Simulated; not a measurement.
Results of G0W0@PBEsol (hard PAW, contour deformation) for GeSiC2 (model structure, from the AlGaN2 type, P-4m2, No. 115).

The cell is the one relaxed with PBEsol. Conventional cell: a = 3.1564 Å, b = 3.1564 Å, c = 4.4506 Å, α = 90.00°, β = 90.00°, γ = 90.00°.

The quasiparticle gap at Γ at a fixed k mesh 2×2×2:

```json
[
 {"response cutoff": "200 eV, 523 empty bands", "value (eV)": "2.301"},
 {"response cutoff": "250 eV, 731 empty bands", "value (eV)": "2.331"},
 {"response cutoff": "300 eV, 961 empty bands", "value (eV)": "2.347"},
 {"response cutoff": "400 eV, 1480 empty bands", "value (eV)": "2.365"}
]
```

Q: Taking the value to converge with the response cutoff E as E^(−3/2), extrapolate from the last two rows.

A: With y = y∞ + c/w and weights w = 5196 and 8000 for the last two rows, y∞ = (w2 y2 − w1 y1)/(w2 − w1) = (8000 × 2.365 − 5196 × 2.347)/2804 = 2.398 eV, which lies 0.033 beyond the last row. Successive pairs of rows give 2.406, 2.398, 2.398. The limit also hangs on the law assumed, so its last digits aren't firm.

The other settings are not extrapolated, so this is the limit in one setting alone.

The smallest gap on this mesh is indirect, 2.00 eV at the 400 eV response cutoff, from the valence top at Γ to the conduction bottom at (1/2, 1/2, 0).

Spin–orbit coupling is not included.

Note: filled d or f shells below the valence bands can shift G0W0 gaps through exchange with them, which wasn't tested here.

A model structure was made by putting elements into a prototype or built by hand; it is no filed structure, need not be a known phase, and can be a saddle point held by its symmetry.
